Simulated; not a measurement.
A computed series for Al2Cu: alloy series

Start from Al2Cu (space group I4/mcm, No. 140; a = 6.060 Å, c = 4.875 Å).

The other end (x = 1) is Al$_{2}$Pt (space group I4/mcm, No. 140; a hypothetical phase, not in the database extracts checked): 16.43 Å³/atom, gap zero; this end may not be an ambient phase.

Pt replaces a fraction x of Cu; each row is one arrangement (x, atoms in the cell, starting space group or random), fully relaxed.

Level of theory: plane-wave PAW DFT at the PBE level (unnamed code 420 eV), without spin-orbit coupling.

Notes on the quantities. mixing energy: to 0.01 eV only: unlike meshes or grids; against an end that may be hypothetical; deviation of the volume from the linear: Vegard-type) interpolation.

| case | mixing energy | density | shortest interatomic distance | deviation of the volume from the linear |
|---|---|---|---|---|
| base | – | 4.36 g/cm³ | 2.437 Å | – |
| x(Pt) = 0.25, 12 atoms, P422 | -0.01 eV/atom | 5.44 g/cm³ | 2.475 Å | +0.1 % |
| x(Pt) = 0.5, 6 atoms, I422 | -0.02 eV/atom | 6.47 g/cm³ | 2.495 Å | 0.0 % |
| x(Pt) = 0.5, 12 atoms, Cmme | +0.02 eV/atom | 6.41 g/cm³ | 2.589 Å | +1.0 % |
| x(Pt) = 0.5, 12 atoms, P4/mcc | +0.02 eV/atom | 6.41 g/cm³ | 2.589 Å | +1.0 % |
| x(Pt) = 0.75, 12 atoms, C2 | -0.01 eV/atom | 7.43 g/cm³ | 2.472 Å | +0.3 % |
| x(Pt) = 0.75, 12 atoms, P422 | 0.00 eV/atom | 7.42 g/cm³ | 2.608 Å | +0.5 % |
| x(Pt) = 0.75, 12 atoms, C222 | 0.00 eV/atom | 7.42 g/cm³ | ___ | ___ |

Q: Complete the table.

A: 
- x(Pt) = 0.75, 12 atoms, C222, shortest interatomic distance: 2.613 Å
- x(Pt) = 0.75, 12 atoms, C222, deviation of the volume from the linear: +0.4 %

These are small ordered cells, not random alloys; other orderings at the same x differ. Whether these cells are dynamically stable was not tested. The final runs are not spin-polarised. Al8Cu3Pt, Al4CuPt and Al8CuPt3 have a high density of states at the Fermi level and may be magnetic at this level.
